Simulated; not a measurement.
Consider WS2 in the 2H-MoS2 type structure (space group P6_3/mmc, No. 194; a = 3.1543 Å, c = 12.1409 Å; layered, stacked along the Cartesian z axis).

All numbers come from PBE-D3(BJ)/PAW, no SOC, earlier PAW set.

Base values:

The density is 7.87 g/cm³. The band gap comes out as 0.88 eV.

Modification: the layers are restacked (one layer a cell, next layer shifted by a/√3 one way, start R3m; a/√3 is a third of the long diagonal of a hexagonal layer's cell, and shifts in brackets are in units of the in-plane vectors) and relaxed.

Starting cell:

```xyz
3
Lattice="-1.5771 -2.7317 0.0000 -3.1543 0.0000 0.0000 -1.5771 -0.9106 -6.0704" Properties=species:S:1:pos:R:3 pbc="T T T"
S     -1.5771    -0.9106     0.0000
W     -4.7314    -2.7317    -4.4958
S     -3.1543    -1.8211    -2.9211
```

### Question
What does the calculation give for the gap character, density, energy relative to the base and band gap after the change?

### Answer
The gap character (in this cell's own zone, which can be folded) comes out as indirect, T → Γ–S₀ (50 % along); the density rises by 0.02 g/cm³, from 7.87 g/cm³ to 7.89 g/cm³; the energy stays essentially unchanged; the band gap rises by 0.03 eV to 0.91 eV.

With W present, leaving out spin-orbit coupling can change the band edges. Stability against distortions was not tested. Labels are those of the standard path for the cell's own space group.
